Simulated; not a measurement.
Ionisation potential of faces of diamond in PBE and in r2SCAN, in the program (plane waves, PAW). Symmetric slabs relaxed with PBE from ideal cuts in 1x1 cells (the lowest computed cut and spin start of each face; real faces may reconstruct in larger cells); r2SCAN values are single points on them, with the bulk at the same level. No spin-orbit coupling, no U.

```csv
face,PBE (eV),r2SCAN (eV)
(221) (4 C–C bonds broke),5.96,6.11
(311),6.98,7.18
(321) (2 C–C bonds broke),5.63,5.75
(331) (2 C–C bonds broke),6.13,?
(332) (4 C–C bonds broke),6.90,7.05
```

Task: Fit a straight line y = a·x + b by least squares to the 4 complete rows (x: PBE (eV); y: r2SCAN (eV)).

Result: the means are x̄ = 6.3675 and ȳ = 6.5225; Σ(x − x̄)² = 1.3687 and Σ(x − x̄)(y − ȳ) = 1.4214, so a = 1.039 and b = ȳ − a·x̄ = -0.090. The largest residual is 0.026.

Task: What does the line predict for the withheld row, (331) (2 C–C bonds broke), and what did the calculation give?

Result: the line gives 6.28; the calculation gave 6.27, a miss of -0.01, of the size of the fitted rows' scatter and rounding.

The program is a quantum-chemistry and plane-wave code.
